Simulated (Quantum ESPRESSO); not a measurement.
**Worked example: self-consistent single point of Ir (Fm-3m, 1 atom in the cell) in Quantum ESPRESSO**

Level of theory: PBEsol, SSSP 1.1.2 efficiency (PBE) pseudopotentials (plane waves; Quantum ESPRESSO 7.5).

Input:

```fortran
&CONTROL
  calculation = 'scf'
  prefix = 'pwscf'
  outdir = './tmp'
  pseudo_dir = './'
  tprnfor = .true.
  tstress = .true.
/
&SYSTEM
  ibrav = 2
  A = 3.8539300000
  nat = 1
  ntyp = 1
  ecutwfc = 40
  ecutrho = 320
  occupations = 'smearing'
  smearing = 'cold'
  degauss = 0.0073499
  input_dft = 'pbesol'
/
&ELECTRONS
  conv_thr = 1.0d-10
  mixing_beta = 0.3
/
ATOMIC_SPECIES
Ir   192.2170  Ir_pbe_v1.2.uspp.F.UPF
ATOMIC_POSITIONS {alat}
Ir    0.0000000000    0.0000000000    0.0000000000
K_POINTS {automatic}
15 15 15  1 1 1
```

Log, with long lists cut:

```
     G-vector sticks info
     --------------------
     sticks:   dense  smooth     PW     G-vecs:    dense   smooth      PW
     Sum         583     295    109                 9377     3287     725

     bravais-lattice index     =            2
     lattice parameter (alat)  =       7.2829  a.u.
     unit-cell volume          =      96.5713 (a.u.)^3
     number of atoms/cell      =            1
     number of atomic types    =            1
     number of electrons       =        15.00
     number of Kohn-Sham states=           12
     kinetic-energy cutoff     =      40.0000  Ry
     charge density cutoff     =     320.0000  Ry
     scf convergence threshold =      1.0E-10
     mixing beta               =       0.3000
     number of iterations used =            8  plain     mixing
     Exchange-correlation= PBESOL
                           (   1   4  10   8   0   0   0)

     crystal axes: (cart. coord. in units of alat)
               a(1) = (  -0.500000   0.000000   0.500000 )
               a(2) = (   0.000000   0.500000   0.500000 )
               a(3) = (  -0.500000   0.500000   0.000000 )

     reciprocal axes: (cart. coord. in units 2 pi/alat)
               b(1) = ( -1.000000 -1.000000  1.000000 )
               b(2) = (  1.000000  1.000000  1.000000 )
               b(3) = ( -1.000000  1.000000 -1.000000 )

     ./Ir_pbe_v1.2.uspp.F.UPF
     Pseudo is Ultrasoft + core correction, Zval = 15.0
     Using radial grid of  983 points,  7 beta functions with:
     Q(r) pseudized with  8 coefficients,  rinner =    1.400   1.400   1.400
                                                       1.400   1.400

     atomic species   valence    mass     pseudopotential
     Ir               15.00   192.21700     Ir( 1.00)

     48 Sym. Ops., with inversion, found

   Cartesian axes

     site n.     atom                  positions (alat units)
         1        Ir     tau(   1) = (   0.0000000   0.0000000   0.0000000  )

     number of k points=   344  Marzari-Vanderbilt smearing, width (Ry)=  0.0073

     Number of k-points >= 100: set verbosity='high' to print them.

     Dense  grid:     9377 G-vectors     FFT dimensions: (  30,  30,  30)

     Smooth grid:     3287 G-vectors     FFT dimensions: (  24,  24,  24)

     Initial potential from superposition of free atoms

     starting charge      14.5000, renormalised to      15.0000

     negative rho (up, down):  3.767E-01 0.000E+00

     Self-consistent Calculation

     iteration #  1     ecut=    40.00 Ry     beta= 0.30
     Davidson diagonalization with overlap
     ethr =  1.00E-02,  avg # of iterations =  4.3

     negative rho (up, down):  3.469E-01 0.000E+00

     total energy              =    -181.44365582 Ry
     estimated scf accuracy    <       0.71957122 Ry

     iteration #  2     ecut=    40.00 Ry     beta= 0.30
     Davidson diagonalization with overlap
     ethr =  4.80E-03,  avg # of iterations =  1.0

     negative rho (up, down):  3.211E-01 0.000E+00

     total energy              =    -181.40872206 Ry
     estimated scf accuracy    <       0.13722280 Ry

     iteration #  3     ecut=    40.00 Ry     beta= 0.30
     Davidson diagonalization with overlap
     ethr =  9.15E-04,  avg # of iterations =  2.5

     negative rho (up, down):  3.177E-01 0.000E+00

     total energy              =    -181.43784062 Ry
     estimated scf accuracy    <       0.00208912 Ry

   [... 6 blocks of this kind left out ...]

     iteration # 10     ecut=    40.00 Ry     beta= 0.30
     Davidson diagonalization with overlap
     ethr =  1.41E-11,  avg # of iterations =  1.4

     negative rho (up, down):  3.157E-01 0.000E+00

     total energy              =    -181.43828779 Ry
     estimated scf accuracy    <          3.6E-10 Ry

     iteration # 11     ecut=    40.00 Ry     beta= 0.30
     Davidson diagonalization with overlap
     ethr =  2.42E-12,  avg # of iterations =  2.0

     negative rho (up, down):  3.157E-01 0.000E+00

     End of self-consistent calculation

     Number of k-points >= 100: set verbosity='high' to print the bands.

     the Fermi energy is    24.3972 ev

!    total energy              =    -181.43828783 Ry
     estimated scf accuracy    <          1.6E-11 Ry
     smearing contrib. (-TS)   =       0.00003775 Ry
     internal energy E=F+TS    =    -181.43832557 Ry

     The total energy is F=E-TS. E is the sum of the following terms:
     one-electron contribution =      -7.42186026 Ry
     hartree contribution      =      17.68196535 Ry
     xc contribution           =     -50.05184703 Ry
     ewald contribution        =    -141.64658364 Ry

     convergence has been achieved in  11 iterations

     negative rho (up, down):  3.157E-01 0.000E+00

     Forces acting on atoms (cartesian axes, Ry/au):

     atom    1 type  1   force =     0.00000000    0.00000000    0.00000000

     Total force =     0.000000     Total SCF correction =     0.000000

     negative rho (up, down):  3.157E-01 0.000E+00
          total   stress  (Ry/bohr**3)                   (kbar)     P=      -74.70
  -0.00050778   0.00000000  -0.00000000          -74.70        0.00       -0.00
   0.00000000  -0.00050778   0.00000000            0.00      -74.70        0.00
  -0.00000000   0.00000000  -0.00050778           -0.00        0.00      -74.70

   JOB DONE.
```

The run converged in 11 iterations.

The starting cell comes from a database of computed structures (which also holds hypothetical and non-ambient phases and stackings), without a prior relaxation at this level. Spin polarisation is off. With a pressure of about -7 GPa the cell is away from its equilibrium volume at this level.

Cost on one core of a shared machine: roughly 50 s.
